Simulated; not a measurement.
The parent structure is Mg2Sn (space group Fm-3m, No. 225; a = 6.6638 Å; relaxed with 0.1 eV smearing). Axes: x, y, z lie along the cube axes.

Structures relaxed with LDA (plane waves to 420 eV, PAW, spin-orbit coupling left out).

Base:

Simulated powder pattern, Co Kα, λ = 1.79026 Å (kinematic, ideal powder, no thermal factors, no anomalous dispersion; the 10 strongest lines at most, above 2 %, up to 2θ = 90°):

| 2θ (°) | I/Imax (%) | hkl |
|---|---|---|
| 26.91 | 100 | (111) |
| 31.17 | 16 | (200) |
| 44.66 | 80 | (220) |
| 52.91 | 48 | (311) |
| 55.46 | 4.5 | (222) |
| 65.00 | 13 | (400) |
| 71.68 | 20 | (331) |
| 73.84 | 6.0 | (420) |
| 82.30 | 28 | (422) |
| 88.53 | 16 | (511) |

Perturbation: biaxial strain +1.50 %, plane normal [001], relaxed out of plane (Cartesian); in-plane vectors clamped, the third vector and the atoms free.

Problem. How do the reflections move or split?

Solution. 
Simulated powder pattern, Co Kα, λ = 1.79026 Å (kinematic, ideal powder, no thermal factors, no anomalous dispersion; the 10 strongest lines at most, above 2 %, up to 2θ = 90°):

```tsv
2θ (°)	d (Å)	I/Imax (%)	hkl
26.74	3.871	100	(111)
30.70	3.382	11	(200)
43.96	2.391	28	(220)
44.58	2.360	53	(202)
52.21	2.034	33	(311)
53.28	1.996	15	(113)
63.93	1.691	9.1	(400)
71.48	1.532	13	(313)
81.27	1.375	19	(422)
82.56	1.357	9.0	(224)
```

The indices refer to the base's conventional cell; one index is shown for lines that coincide. The space group is now I4/mmm (No. 139).

No phonon test of stability was made.

The program is a first-principles code.
